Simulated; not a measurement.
Structure of amorphous silicon nitride (Si30N40) (periodic cell):

```xyz
70
Lattice="9.1193 0.0000 0.0000 0.0000 9.1193 0.0000 0.0000 0.0000 9.1193" Properties=species:S:1:pos:R:3 pbc="T T T"
Si     4.9370     7.3507     0.7951
Si     1.8928     6.1618     6.0253
Si     6.1207     3.1361     6.8262
Si     8.2084     1.5220     2.1561
Si     0.5435     7.2950     9.0266
Si     5.9074     6.3251     3.5908
Si     2.1204     3.9718     3.7049
Si     6.6391     7.8638     5.3603
Si     2.5748     5.5690     0.9932
Si     4.3435     5.4403     7.7764
Si     0.0660     4.3360     1.6025
Si     3.6727     3.2562     0.9400
Si     9.0123     5.7621     4.2878
Si     6.3398     3.7263     2.4281
Si     4.1516     7.9348     6.0708
Si     7.3604     8.2982     1.7247
Si     8.5429     6.1293     6.9838
Si     5.4445     1.3293     0.5650
Si     2.4808     8.9202     1.2422
Si     4.5127     4.2097     5.0667
Si     8.2419     1.0595     6.0563
Si     4.7002     1.1703     6.6483
Si     6.1263     1.4838     4.1485
Si     7.1434     5.6386     0.1705
Si     1.9118     1.5169     5.7808
Si     0.8041     8.6240     3.8838
Si     0.3159     1.3125     8.6716
Si     8.9668     3.6551     6.9714
Si     3.3411     1.2175     3.1410
Si     6.8118     8.4512     7.9979
N      5.4094     4.6572     3.6031
N      2.1876     9.0793     2.9334
N      1.1456     8.9596     0.1761
N      0.5833     0.6467     5.2136
N      5.3300     3.0037     1.2685
N      0.8872     6.8572     7.4305
N      7.8924     7.3432     0.2492
N      3.2909     4.5341     8.8476
N      0.8907     5.8180     0.9178
N      7.7141     2.7608     6.2865
N      7.4889     4.7566     1.6004
N      0.1109     2.4988     1.0311
N      7.2921     7.2258     6.8033
N      3.3981     6.6530     6.9059
N      0.2812     5.0111     5.8897
N      4.9013     0.7966     3.3120
N      5.3205     2.0743     7.9777
N      5.2701     4.6208     6.5894
N      8.1201     0.5540     7.7417
N      3.2042     0.4388     6.2237
N      1.0718     2.3621     7.2778
N      7.0277     0.7995     1.1655
N      7.1455     0.3608     4.9461
N      5.3507     8.7538     9.0916
N      5.2135     2.4403     5.4223
N      5.5289     8.7860     6.6742
N      7.4931     6.5333     4.2410
N      5.0857     7.2707     4.7653
N      5.5074     6.0389     8.9176
N      3.2309     7.2358     1.0463
N      6.0091     7.2605     2.1488
N      8.0469     4.8026     8.0235
N      0.4772     4.4501     3.3020
N      2.8607     4.8430     5.0329
N      7.2614     2.5051     3.2583
N      1.0693     7.0316     4.5984
N      2.8094     4.2138     2.1222
N      2.5094     2.3593     4.2540
N      8.6511     8.9445     2.7118
N      3.4265     1.4038     1.1551
```

Computed with PBE, scalar-relativistic without spin-orbit coupling (plane waves to 420 eV, PAW).

A CHGNet melt-quench gave the starting glass, which DFT then relaxed. N atoms were pushed apart under 1.9 Å during the dynamics, to hinder bonds among them. The hot cell started wider than the set density and was brought back towards it in steps. It is the lowest in DFT energy of 2 quenches. It is a model cell: composition and starting density were chosen by hand, and all elements were melted together. No dispersion term was used. Its density started from a set value of 3.08 and ended at 3.07 g/cm³. The quench (nominally 300 K/ps over its main leg) was far faster than any real one, so the model tends to hold more defects than a real film. A cell of this size samples the disorder only roughly. The volume was free in the relaxation, at fixed shape. Stress components on the final sampling reach 6.1 GPa. On a 2×2×2 Γ-centred mesh force components of up to 0.12 eV/Å stay, since the relaxation ran on the zone centre alone. Cycles of charging lowered its energy after that relaxation.

Neighbours within Si-Si 2.60 Å, Si-N 2.22 Å, N-N 1.70 Å count as bonded. Two cations that share two anions don't count as bonded, nor two that share one unless they lie closer than Si-Si 2.38 Å.

Q: Give the coordination numbers, mean bond lengths and angles.

A: 
```
Item                                                               Value
---------------------------------  -------------------------------------
Mean coordination of Si by anions             4.13 (26 with 4, 4 with 5)
Mean coordination of N              3.10 (1 with 2, 34 with 3, 5 with 4)
Mean Si-N bond                     1.782 Å (spread 0.080 Å, 124 counted)
Bond angle at Si                               mean 108.6°, spread 15.6°
Bond angle at N                                mean 115.9°, spread 17.9°
```

Q: Which atoms depart from the most common coordination of their element?

A: Si2 has 5 (N44 1.81 Å, N36 1.86 Å, N66 1.86 Å, N64 1.91 Å, N45 1.98 Å); Si8 has 5 (N43 1.71 Å, N53 1.74 Å, N58 1.77 Å, N57 1.94 Å, N56 1.95 Å); Si18 has 5 (N52 1.77 Å, N54 1.80 Å, N35 1.82 Å, N47 1.87 Å, N70 2.10 Å); Si30 has 5 (N43 1.78 Å, N49 1.81 Å, N54 1.85 Å, N56 1.87 Å, N37 2.07 Å); N37 has 4 (Si5 1.80 Å, Si16 1.84 Å, Si24 1.86 Å, Si30 2.07 Å); N45 has 4 (Si17 1.78 Å, Si28 1.79 Å, Si13 1.81 Å, Si2 1.98 Å); N46 has 2 (Si29 1.62 Å, Si23 1.63 Å); N55 has 4 (Si3 1.81 Å, Si23 1.84 Å, Si22 1.84 Å, Si20 1.94 Å); N56 has 4 (Si22 1.72 Å, Si15 1.73 Å, Si30 1.87 Å, Si8 1.95 Å); N70 has 4 (Si19 1.86 Å, Si12 1.88 Å, Si29 2.00 Å, Si18 2.10 Å).

Q: List the pairs of like atoms that count as bonded by the rules above.

A: There are none by these rules.
